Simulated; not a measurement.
Surface energy of the (111) surface of fcc Al in its 1x1 cell, outermost plane spacing 2.33 Å in the ideal cut, worked from total energies, which count from the potentials' own zero.

Method: PBE (plane waves to 420 eV, PAW).

Slab: 4 atoms, 7.0 Å thick at the start (thin: gaps and levels are the slab's own); k 15x15x1, smearing 0.1 eV, dipole-corrected; all atoms relaxed; start symmetry kept, larger cells not searched; no spin, no spin-orbit, no U.

| quantity | value |
|---|---|
| slab, Al4 | -2149.2574 eV |
| bulk cell, Al, on the slab's in-plane mesh | -537.5024 eV |
| area of one face | 7.074 Å² |

Task: What surface energy follows, as the mean over the slab's two faces?

Result: the slab holds N = 4 bulk cells, so E(slab) − N·E(bulk) = 0.752 eV. Divided by 2A = 14.15 Å² this is 53.2 meV/Å², and with 1 eV/Å² = 16.02 J/m², γ = 0.85 J/m².
